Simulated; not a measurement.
The reference is AlAs in the zinc blende structure (space group F-43m, No. 216).

```xyz
2
Lattice="0.0000 2.8641 2.8641 2.8641 0.0000 2.8641 2.8641 2.8641 0.0000" Properties=species:S:1:pos:R:3 pbc="T T T"
As     4.2961     4.2961     4.2961
Al     0.0000     0.0000     0.0000
```

Cartesian axes are those of the cell as printed.

The values are results of PBE (PAW, without spin-orbit coupling), earlier PAW set, not measurements.

For the base:

```
Item                   Value
-------------------  -------
Band gap             1.50 eV
Smallest direct gap  1.78 eV
```

Modification: a free-standing slab of 2 layers (4 atoms, 2 a layer) is cut normal to [110], with 15 Å of vacuum and the in-plane cell held at bulk.

**Question.** How does this affect the band gap, gap character and smallest direct gap?

**Answer.** The band gap grows by 0.434 eV to 1.94 eV; the gap character is indirect, Γ → Γ–X (90 % along); the smallest direct gap grows by 0.35 eV, from 1.78 eV to 2.13 eV.

Stability against distortions was not tested. Labels are those of the standard path for the cell's own space group.
